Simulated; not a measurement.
WS2, response to strain

Take WS$_{2}$ in the 2H-MoS2 type structure (space group P6_3/mmc, No. 194; layered, stacked along the Cartesian z axis) as the base.

```
CELL_PARAMETERS angstrom
      3.15429     0.00000     0.00000
     -1.57715     2.73170     0.00000
      0.00000     0.00000    12.14086
ATOMIC_POSITIONS crystal
  W  0.33333 0.66667 0.25000
  W  0.66667 0.33333 0.75000
  S  0.33333 0.66667 0.62030
  S  0.66667 0.33333 0.12030
  S  0.66667 0.33333 0.37970
  S  0.33333 0.66667 0.87970
```

Cartesian axes are those of the cell as printed.

Strains are applied to the cell and any free atomic positions relax; under stress the whole cell relaxes.

Calculations: DFT with PBE-D3(BJ), PAW potentials and a 420 eV plane-wave cutoff, spin-orbit coupling left out, earlier PAW set.

Candidates:
(a) strain tensor (xx, yy, zz, yz, xz, xy) = (−1.23, −0.21, +0.67, +0.41, −0.79, +1.04) %
(b) uniaxial strain ε_yy = +0.93 %
(c) uniaxial stress, 8 GPa tension along x

Notes on the quantities. energy relative to the base: free energy F.

### Question
Order them by energy relative to the base, highest first.

### Answer
(c) uniaxial stress, 8 GPa tension along x (+18 meV/atom), (a) strain tensor (xx, yy, zz, yz, xz, xy) = (−1.23, −0.21, +0.67, +0.41, −0.79, +1.04) % (+5.2 meV/atom), (b) uniaxial strain ε_yy = +0.93 % (+1.2 meV/atom)

Stability under load was not tested beyond the relaxation.
